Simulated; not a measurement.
Consider the formation energy of Ca4C23 (Pm-3n) from the elements. Reaction: 4 Ca (fcc) + 23 C (graphite) → Ca4C23 (Pm-3n). Negative: the products are lower in energy. The value is per atom of the solid.

Ca4C23 (Pm-3n), 54 atoms in the cell; this is a structure built by hand that this text hasn't matched to a measured one, k-point mesh 5×5×5 on the run's own vectors.
```xyz
54
Lattice="7.2756 0.0000 0.0000 0.0000 7.2756 0.0000 0.0000 0.0000 7.2756" Properties=species:S:1:pos:R:3 pbc="T T T"
C      1.8189     0.0000     3.6378
C      5.4567     0.0000     3.6378
C      3.6378     1.8189     0.0000
C      3.6378     5.4567     0.0000
C      0.0000     3.6378     1.8189
C      0.0000     3.6378     5.4567
C      1.3571     1.3571     1.3571
C      5.9185     5.9185     1.3571
C      5.9185     1.3571     5.9185
C      1.3571     5.9185     5.9185
C      4.9949     4.9949     2.2807
C      2.2807     2.2807     2.2807
C      4.9949     2.2807     4.9949
C      2.2807     4.9949     4.9949
C      5.9185     5.9185     5.9185
C      1.3571     1.3571     5.9185
C      1.3571     5.9185     1.3571
C      5.9185     1.3571     1.3571
C      2.2807     2.2807     4.9949
C      4.9949     4.9949     4.9949
C      2.2807     4.9949     2.2807
C      4.9949     2.2807     2.2807
C      0.0000     2.1487     1.2247
C      0.0000     5.1269     1.2247
C      0.0000     2.1487     6.0509
C      0.0000     5.1269     6.0509
C      1.2247     0.0000     2.1487
C      1.2247     0.0000     5.1269
C      6.0509     0.0000     2.1487
C      6.0509     0.0000     5.1269
C      2.1487     1.2247     0.0000
C      5.1269     1.2247     0.0000
C      2.1487     6.0509     0.0000
C      5.1269     6.0509     0.0000
C      5.7865     3.6378     2.4131
C      1.4891     3.6378     2.4131
C      5.7865     3.6378     4.8626
C      1.4891     3.6378     4.8626
C      3.6378     4.8626     1.4891
C      3.6378     4.8626     5.7865
C      3.6378     2.4131     1.4891
C      3.6378     2.4131     5.7865
C      4.8626     5.7865     3.6378
C      4.8626     1.4891     3.6378
C      2.4131     5.7865     3.6378
C      2.4131     1.4891     3.6378
Ca     0.0000     0.0000     0.0000
Ca     3.6378     3.6378     3.6378
Ca     1.8189     3.6378     0.0000
Ca     5.4567     3.6378     0.0000
Ca     0.0000     1.8189     3.6378
Ca     0.0000     5.4567     3.6378
Ca     3.6378     0.0000     1.8189
Ca     3.6378     0.0000     5.4567
```

Ca (fcc, Fm-3m), 1 atom in the cell, k-point mesh 18×18×18 on the run's own vectors. Conventional cell: a = 5.437 Å, b = 5.437 Å, c = 5.437 Å, α = 90.00°, β = 90.00°, γ = 90.00°.

C (graphite, P6₃/mmc), 4 atoms in the cell, k-point mesh 18×18×6 on the run's own vectors. Conventional cell: a = b = 2.4650 Å, c = 6.7419 Å, α = β = 90.00°, γ = 120.00°.

Computed with an electronic-structure code (plane waves, PAW), the program's default PAW set, cutoff 420 eV, 500 eV for r2SCAN. The structures are at rest with PBE+D3(BJ); other levels are single points on them. Neutral cells; Fermi-Dirac smearing of at most 0.10 eV in the solids, energies taken to zero width. The lattices are those relaxed with PBE+D3(BJ), so at other levels the solids can be strained, which adds to the spread. Larger cells are relaxed from a start prepared with the learned potential CHGNet, on a coarser mesh till forces fall under 0.03 eV/Å, which some starts already meet. A dispersion term (D3(BJ), or D4 for r2SCAN) was computed beside these levels and is taken off wherever the name lacks it. No zero-point or thermal terms. Cells are local rest points, mostly with their start's symmetry.

### Question
Give the value at the level r2SCAN+D4.

### Answer
0.75 eV/atom, for 4 Ca (fcc) + 23 C (graphite) → Ca4C23 (Pm-3n).

### Question
List the value at the remaining levels and say how far they part.

### Answer
| Method | value (eV/atom) | less r2SCAN+D4 |
|---|---|---|
| PBE+D3(BJ) | 0.70 | -0.05 |
| r2SCAN | 0.78 | 0.03 |

The levels shown span 0.08 eV/atom, from PBE+D3(BJ) (0.70) to r2SCAN (0.78).

The program is an electronic-structure code.
